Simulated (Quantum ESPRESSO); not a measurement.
Quantum ESPRESSO run on CsSnI3 (yellow non-perovskite phase, Pnma, 20 atoms in the cell): self-consistent single point.

Computed with PBE, PseudoDojo standard norm-conserving (PBE) pseudopotentials (plane waves; Quantum ESPRESSO).

The change in words: lattice scaled by 1.015; ecutwfc: 75 Ry → 45 Ry. Reference geometry:
```
CsSnI3
1.0
   10.35498     0.00000     0.00000
    0.00000     4.67324     0.00000
    0.00000     0.00000    17.55321
Cs Sn I
4 4 12
Direct
  0.58415   0.25000   0.16990
  0.41585   0.75000   0.83010
  0.91585   0.75000   0.66990
  0.08415   0.25000   0.33010
  0.84136   0.25000   0.93810
  0.15864   0.75000   0.06190
  0.65864   0.75000   0.43810
  0.34136   0.25000   0.56190
  0.52685   0.75000   0.61560
  0.47315   0.25000   0.38440
  0.97315   0.25000   0.11560
  0.02685   0.75000   0.88440
  0.79401   0.75000   0.29136
  0.20599   0.25000   0.70864
  0.70599   0.25000   0.79136
  0.29401   0.75000   0.20864
  0.66611   0.75000   0.99863
  0.33389   0.25000   0.00137
  0.83389   0.25000   0.49863
  0.16611   0.75000   0.50137
```

Reference input (self-consistent single point, DFT, PBE, plane waves, PseudoDojo standard norm-conserving (PBE) pseudopotentials): ecutwfc = 75 Ry; occupations = fixed; potentials = {Cs: Cs.upf, Sn: Sn.upf, I: I.upf}; K_POINTS = automatic 2 3 1 0 0 0; nbnd = 90; conv_thr = 1e-10 Ry; mixing_beta = 0.4. This run's input differs from it in these lines:

```diff
@@ -12,3 +12,3 @@
   ntyp = 3,
-  ecutwfc = 75,
+  ecutwfc = 45,
   occupations = 'fixed',
@@ -48,5 +48,5 @@
 CELL_PARAMETERS angstrom
-  10.35498300     0.00000000     0.00000000
-   0.00000000     4.67324500     0.00000000
-   0.00000000     0.00000000    17.55321100
+  10.51030800     0.00000000     0.00000000
+   0.00000000     4.74334400     0.00000000
+   0.00000000     0.00000000    17.81650900
```

Output, abridged:

```
     Self-consistent Calculation

     iteration #  1     ecut=    45.00 Ry     beta= 0.40

     Threshold (ethr) on eigenvalues was too large:
     Diagonalizing with lowered threshold

     negative rho (up, down):  5.874E-06 0.000E+00

     total energy              =   -1128.44165593 Ry
     estimated scf accuracy    <       0.43729245 Ry

     iteration #  2     ecut=    45.00 Ry     beta= 0.40

     total energy              =   -1128.53851993 Ry
     estimated scf accuracy    <       0.06925122 Ry

     iteration #  3     ecut=    45.00 Ry     beta= 0.40

     total energy              =   -1128.55102458 Ry
     estimated scf accuracy    <       0.01003362 Ry

   [... 10 blocks of this kind left out ...]

     iteration # 14     ecut=    45.00 Ry     beta= 0.40

     total energy              =   -1128.55353872 Ry
     estimated scf accuracy    <          2.5E-10 Ry

     iteration # 15     ecut=    45.00 Ry     beta= 0.40
     End of self-consistent calculation

     highest occupied, lowest unoccupied level (ev):     3.7499    5.8207

!    total energy              =   -1128.55353872 Ry
     estimated scf accuracy    <          3.1E-11 Ry

     convergence has been achieved in  15 iterations

     Forces acting on atoms (cartesian axes, Ry/au):

     atom    1 type  1   force =    -0.00009103   -0.00000000   -0.00001591
     atom    2 type  1   force =     0.00009103    0.00000000    0.00001591
     atom    3 type  1   force =     0.00009103    0.00000000   -0.00001591
     atom    4 type  1   force =    -0.00009103   -0.00000000    0.00001591
     atom    5 type  2   force =     0.00337254   -0.00000000    0.00433390
     atom    6 type  2   force =    -0.00337254    0.00000000   -0.00433390
   [... lines left out ...]

     Total force =     0.019080     Total SCF correction =     0.000023

          total   stress  (Ry/bohr**3)                   (kbar)     P=     -159.12
  -0.00107897   0.00000000   0.00000000         -158.72        0.00        0.00
   0.00000000  -0.00108308   0.00000000            0.00     -159.33        0.00
   0.00000000   0.00000000  -0.00108307            0.00        0.00     -159.32

   JOB DONE.
```

The run converged in 15 iterations. Against the reference run the free energy rises by 721 meV/atom, the pressure goes from 1.94 to -15.91 GPa, the largest force goes from 0.350 to 0.159 eV/Å and the gap on the mesh goes from 2.014 to 2.071 eV. Most of the rise in energy and of the negative pressure comes from the cutoff of 45 Ry, which is too low for these potentials (incomplete basis and Pulay stress), and not from the stretched lattice.

The starting cell comes from a database of computed structures (which also holds hypothetical and non-ambient phases and stackings), without a prior relaxation at this level. Its lattice was rescaled by a random factor within 2.5 % of one. For this run, on top of that: lattice scaled by 1.015. Spin-orbit coupling is off.

Cost on one core of a shared machine: roughly 5 min.
